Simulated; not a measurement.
# P under a change: P → Os

Consider P in the black-P type structure (space group Cmce, No. 64; a = 3.302 Å, b = 10.691 Å, c = 4.467 Å; layered, stacked along the Cartesian y axis).

One thing is altered: Os takes the place of P on all its sites; the structure is relaxed again.

The values are results of r2SCAN+rVV10/PAW, without spin-orbit coupling, not measurements. Γ-centred 23×23×23 mesh, Fermi–Dirac width 0.05 eV, for the changed cell.

```csv
quantity,base,changed,shift
density,2.61 g/cm³,20.08 g/cm³,+17.47 g/cm³
shortest interatomic distance,2.213 Å,2.476 Å,+0.263 Å
band gap,zero,zero,–
```

Cost of the whole job for the changed cell (relaxation, final SCF and bands): around 24 core-minutes (rough).

Whether these cells are dynamically stable was not tested. As relaxed here, Os is a hypothetical phase, not in the database extracts checked. The final runs are not spin-polarised. Os (to I4/mmm) changed shape or symmetry markedly on relaxing and may have left the parent's structure type. Gaps under 0.05 eV, about the width of the smearing, are given as zero. A zero or small gap of P can be the functional's error rather than a property of the material.
